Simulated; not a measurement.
Consider Na2S in the anti-fluorite structure (space group Fm-3m, No. 225; a = 6.568 Å). Axes: x, y, z lie along the cube axes.

Level of theory: PBE, without spin-orbit coupling.

Before the change:

The band gap is 2.45 eV.

One thing is altered: the cell is stretched by 1.50 % along z with no lateral relaxation, atoms relaxed at fixed cell.

### Question
How does this affect the energy relative to the base?

### Answer
The energy rises by 0.9 meV/atom.

### Question
Estimate the effect on the stress.

### Answer
The stress (xx, yy, zz, yz, xz, xy; compression positive) amounts to (-0.21, -0.21, -0.79, 0.00, 0.00, 0.00) GPa.

### Question
What happens to the band gap?

### Answer
The band gap shrinks by 0.06 eV to 2.39 eV.

The cells carry an imposed strain or load. Whether these cells are dynamically stable was not tested.
